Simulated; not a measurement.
**Li2S under a change: biaxial strain −1.50 %, plane normal [001], relaxed out of plane**

Start from Li2S in the anti-fluorite structure (space group Fm-3m, No. 225; a = 5.7057 Å). Axes: x, y, z lie along the cube axes.

Now apply this change: biaxial strain −1.50 %, plane normal [001], relaxed out of plane (Cartesian); in-plane vectors clamped, the third vector and the atoms free.

Level of theory: Kohn–Sham DFT with the PBE functional, run with PAW and 420 eV plane waves, no spin-orbit coupling. k-mesh 10×10×10 (Γ-centred); smearing 0.05 eV (Fermi–Dirac).

| quantity | base | changed | shift |
|---|---|---|---|
| volume per atom | 15.48 Å³ | 15.12 Å³ | -0.36 Å³ |
| shortest interatomic distance | 2.471 Å | 2.452 Å | -0.019 Å |
| energy relative to the base (free energy F) | 0 meV/atom | +2.1 meV/atom | +2.1 meV/atom |
| pressure (mean of the normal stresses, compression positive) | 0.00 GPa | 0.99 GPa | +0.99 GPa |
| band gap | 3.39 eV | 3.32 eV | -0.07 eV |
| gap character | – | indirect, Γ → X | – |
| smallest direct gap | 4.25 eV | 4.34 eV | +0.09 eV |
| electron mass | 0.64 mₑ along k, 0.34 mₑ across (at X) | 0.62 mₑ along k, 0.34 mₑ across (at X) | – |
| valence-band top at Γ (three highest levels, from the VBM) | 0.00, 0.00, 0.00 eV | 0.00, 0.00, -0.08 eV | – |
| valley order (the lowest conduction-band minima on the path, energy above the VBM, named in the base's zone) | X along ⟨100⟩ 3.39 eV; Γ 4.25 eV | X along [100] 3.32 eV; X along [001] 3.42 eV; Γ 4.34 eV | – |
| out-of-plane strain | – | +0.70 % | – |
| ratio −ε⊥/ε∥ | – | 0.46 | – |

Final structure (turned so that z lies along the plane normal):

```
CELL_PARAMETERS angstrom
      3.97399     0.00000     0.00000
      0.00000     3.97399     0.00000
      1.98700    -1.98700     2.87268
ATOMIC_POSITIONS crystal
  Li 0.75000 0.75000 0.50000
  Li 0.25000 0.25000 0.50000
  S  0.00000 0.00000 0.00000
```

Masses are band curvatures over ±0.01 Å⁻¹ around the edge. Along k means along the line from Γ to the band edge. Whether these cells are dynamically stable was not tested. k-point labels follow each cell's own Brillouin zone.
